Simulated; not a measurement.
Consider this model of amorphous In9Ga9Zn9O33N2. The frame is taken from the quench, at a set temperature of 300 K (mean kinetic temperature of the stretch 341 K), run with the CHGNet potential and a short-range wall. O and N atoms were pushed apart under 1.9 Å during the dynamics, to hinder bonds among them. The volume is set by the preparation, not predicted. It is a model cell: composition and starting density were chosen by hand, and all elements were melted together. The stretch lasted under a few ps.

```xyz
62
Lattice="9.1996 0.0000 0.0000 0.0000 9.1996 0.0000 0.0000 0.0000 9.1996" Properties=species:S:1:pos:R:3 pbc="T T T"
In     8.1897     8.9072     6.2943
In     3.4220     6.0545     8.9939
In     6.0412     7.9334     1.1346
In     3.0711     0.5547     2.4029
In     7.7868     2.1938     1.5583
In     1.9289     1.6249     5.4869
In     0.4005     4.8181     6.3144
In     6.4408     3.7046     7.8393
In     2.0210     7.5455     5.6663
Ga     8.8549     2.1162     8.1447
Ga     0.3582     4.8194     0.3933
Ga     1.4989     3.6302     3.1585
Ga     3.4238     4.4993     5.6722
Ga     7.7926     2.7129     4.6325
Ga     0.3765     8.3893     0.4807
Ga     7.7742     5.9027     3.2373
Ga     3.1089     9.0842     8.4923
Ga     8.9080     8.9859     3.2966
Zn     5.2499     7.4080     6.9541
Zn     4.5952     6.5014     3.5185
Zn     6.1301     4.8825     5.3555
Zn     5.2875     4.4126     1.6179
Zn     5.0166     1.3301     6.4341
Zn     7.8097     6.5352     7.8688
Zn     1.6583     6.6911     2.5569
Zn     5.8715     9.0718     4.0954
Zn     2.9802     3.1068     8.5351
O      0.1106     6.8788     6.5530
O      1.7962     4.6459     4.7473
O      3.0071     0.0863     6.6028
O      0.1214     2.5149     6.3174
O      1.2273     8.9635     2.1713
O      4.6122     4.6662     4.3011
O      8.0745     4.6699     4.8758
O      5.9366     8.9655     6.1421
O      4.7137     8.1230     8.6772
O      3.5053     2.7528     6.4744
O      2.7218     2.3205     3.5530
O      1.6744     4.9794     1.8814
O      7.9126     9.0676     1.6067
O      6.2694     2.8054     5.8842
O      0.3622     2.8325     0.4874
O      2.0125     7.6912     8.9553
O      0.0242     7.0123     3.5290
O      8.8157     6.5905     0.4848
O      3.0014     7.6703     3.6743
O      1.8365     4.7529     8.2980
O      7.6165     0.7706     4.4370
O      3.1150     1.3728     0.3291
O      0.8142     9.1365     5.0445
O      9.1676     2.4717     3.2053
O      4.5596     4.2455     8.9630
O      4.6180     6.3442     1.5374
O      7.0455     1.8352     8.7460
O      6.1985     5.7769     7.1472
O      3.5139     6.2303     6.4958
O      8.3704     4.4905     7.9734
O      0.1113     0.2328     8.1082
O      5.1367     0.2548     2.3366
O      6.4081     7.1825     3.5171
N      7.4677     4.6001     1.8514
N      6.6534     3.5036     2.7416
```

Method: PBE, scalar-relativistic without spin-orbit coupling (plane waves to 420 eV, PAW). Sampling: the zone centre alone; Fermi-Dirac width 0.02 eV; no spin polarisation.

What static pressure (without the ions' kinetic part) does the frame have on this sampling and cutoff?

4.43 GPa

Give the DFT forces beside those of the CHGNet potential, and the mean absolute difference of the components.


| atom | Fx | Fy | Fz | Fx CHGNet | Fy CHGNet | Fz CHGNet |
|---|---|---|---|---|---|---|
| In1 | 0.70 | -0.25 | 0.19 | 0.56 | -0.19 | 0.15 |
| In2 | -0.50 | 0.37 | -0.61 | -0.46 | 0.44 | -0.53 |
| In3 | 0.30 | 0.55 | 0.95 | 0.05 | 0.50 | 0.74 |
| In4 | 1.15 | 0.69 | -0.13 | 1.02 | 0.25 | -0.03 |
| In5 | -0.52 | -0.54 | 0.47 | -0.10 | -0.62 | 0.03 |
| In6 | 0.16 | 0.36 | 0.03 | 0.28 | 0.23 | 0.03 |
| In7 | 0.29 | -0.53 | 0.18 | 0.58 | -0.42 | 0.30 |
| In8 | -1.37 | -0.15 | 1.36 | -1.24 | 0.01 | 0.63 |
| In9 | 0.45 | -0.16 | -0.26 | 0.44 | -0.07 | -0.33 |
| Ga10 | 0.68 | -0.64 | -0.31 | 0.41 | -0.71 | -0.44 |
| Ga11 | -0.48 | -0.86 | 0.43 | 0.11 | -0.32 | -0.06 |
| Ga12 | -0.92 | -0.34 | -0.59 | -0.59 | -0.12 | -0.41 |
| Ga13 | 0.15 | 0.01 | -0.17 | -0.08 | -0.04 | 0.16 |
| Ga14 | -0.09 | 0.61 | -1.40 | 0.37 | 0.13 | -0.26 |
| Ga15 | -0.66 | -0.44 | 0.16 | -0.44 | -0.30 | -0.05 |
| Ga16 | 0.87 | -0.73 | -0.56 | 0.64 | -0.44 | 0.08 |
| Ga17 | 0.00 | 0.75 | -0.68 | 0.00 | 0.53 | -0.54 |
| Ga18 | 0.51 | -0.59 | 0.65 | 0.32 | -0.54 | 0.70 |
| Zn19 | -1.04 | -0.38 | -0.41 | -0.90 | -0.24 | -0.33 |
| Zn20 | -1.04 | -0.08 | 0.16 | -0.96 | 0.07 | 0.14 |
| Zn21 | 0.85 | -0.04 | -0.37 | 0.89 | 0.09 | 0.29 |
| Zn22 | 0.77 | -0.36 | 0.48 | 0.29 | 0.05 | 0.18 |
| Zn23 | -0.94 | 1.35 | -0.09 | -1.04 | 1.22 | 0.13 |
| Zn24 | 1.02 | -0.37 | 1.07 | 0.86 | -0.09 | 0.77 |
| Zn25 | 0.37 | 1.32 | 0.93 | 0.46 | 1.32 | 0.75 |
| Zn26 | 0.05 | -0.06 | -0.46 | -0.05 | -0.01 | -0.23 |
| Zn27 | -0.17 | -0.71 | 0.45 | -0.18 | -0.52 | 0.28 |
| O28 | -0.23 | 0.94 | -0.04 | -0.25 | 0.76 | 0.01 |
| O29 | -0.10 | 0.08 | 0.59 | 0.02 | 0.00 | 0.08 |
| O30 | 0.52 | 0.05 | 0.26 | 0.41 | 0.09 | 0.23 |
| O31 | 0.04 | -0.02 | -0.04 | -0.16 | 0.03 | -0.04 |
| O32 | -0.70 | -0.39 | -1.41 | -0.80 | -0.11 | -1.22 |
| O33 | -0.10 | 0.78 | -0.48 | -0.30 | 0.45 | -0.77 |
| O34 | -1.07 | 0.20 | -0.51 | -0.91 | 0.14 | -0.79 |
| O35 | 0.71 | -0.77 | -0.58 | 0.70 | -0.67 | -0.69 |
| O36 | 0.40 | -0.42 | -0.05 | 0.09 | -0.24 | 0.05 |
| O37 | -0.24 | 0.62 | 0.58 | -0.14 | 0.62 | 0.33 |
| O38 | 0.54 | -1.16 | 0.52 | 0.37 | -0.78 | 0.31 |
| O39 | -0.02 | -1.10 | -0.61 | -0.13 | -1.37 | -0.50 |
| O40 | 0.04 | 0.00 | -0.51 | 0.41 | 0.24 | -0.14 |
| O41 | 0.34 | 0.13 | 0.38 | 0.52 | 0.13 | 0.15 |
| O42 | 0.32 | 0.00 | -0.10 | 0.12 | 0.07 | 0.12 |
| O43 | 0.33 | -0.23 | 0.41 | 0.18 | -0.19 | 0.39 |
| O44 | -0.70 | 0.86 | 0.22 | -0.94 | 0.47 | 0.11 |
| O45 | -0.55 | 0.99 | -0.68 | -0.37 | 0.46 | -0.36 |
| O46 | 0.30 | -0.19 | 0.53 | 0.41 | -0.14 | 0.39 |
| O47 | 0.05 | -0.29 | -0.44 | -0.03 | -0.24 | -0.31 |
| O48 | 0.17 | -0.53 | -0.30 | 0.25 | -0.32 | -0.39 |
| O49 | -0.12 | 0.44 | -0.20 | -0.14 | 0.41 | -0.04 |
| O50 | -0.95 | 0.15 | -0.61 | -1.07 | 0.15 | -0.58 |
| O51 | 0.90 | 0.32 | 1.28 | 0.37 | 0.34 | 0.92 |
| O52 | 0.81 | -0.84 | -0.06 | 0.66 | -0.75 | 0.06 |
| O53 | 0.04 | -0.40 | -0.18 | 0.05 | -0.49 | -0.09 |
| O54 | -0.10 | 0.86 | -0.88 | 0.01 | 0.58 | -0.48 |
| O55 | 0.15 | -0.10 | -0.25 | 0.12 | -0.32 | -0.41 |
| O56 | -0.07 | 0.09 | 0.47 | 0.01 | -0.09 | 0.43 |
| O57 | -0.16 | -0.04 | 0.47 | -0.10 | -0.27 | 0.69 |
| O58 | -0.44 | 0.53 | -0.35 | -0.28 | 0.43 | -0.09 |
| O59 | -0.34 | 0.07 | 0.70 | -0.03 | 0.00 | 0.25 |
| O60 | 0.15 | 0.06 | 0.24 | 0.30 | -0.11 | -0.01 |
| N61 | -0.07 | 0.91 | 0.67 | -1.73 | -1.63 | 2.04 |
| N62 | -0.41 | -0.40 | -0.48 | 1.15 | 2.12 | -1.77 |
(forces in eV/Å)
Mean absolute difference 0.239 eV/Å against an r.m.s. DFT component of 0.58 eV/Å.
